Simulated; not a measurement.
**Point defect Re on the Mo site (Re_Mo) in monolayer 1H MoS2**

The numbers are results of PBE, PAW (plane waves to 420 eV), not measurements. Details: 48-site cell; 3×3×1 Γ-centred k-points; start: the Mo site; no spin–orbit coupling; finite-size errors of tenths of an eV.

Neighbours after relaxation, in Å: of the Re atom: S 2.39, S 2.39, S 2.39, S 2.39, S 2.39, S 2.39.

```tsv
charge	moment (μB)	largest move off a lattice site (Å)
0†	fractional	0.03
```

† Not settled in this cell: the moment is fractional (0.55 μB). Only the neutral charge was run, so there is no charge-transition level.

All states together cost around 2.9 core-hours (rough).
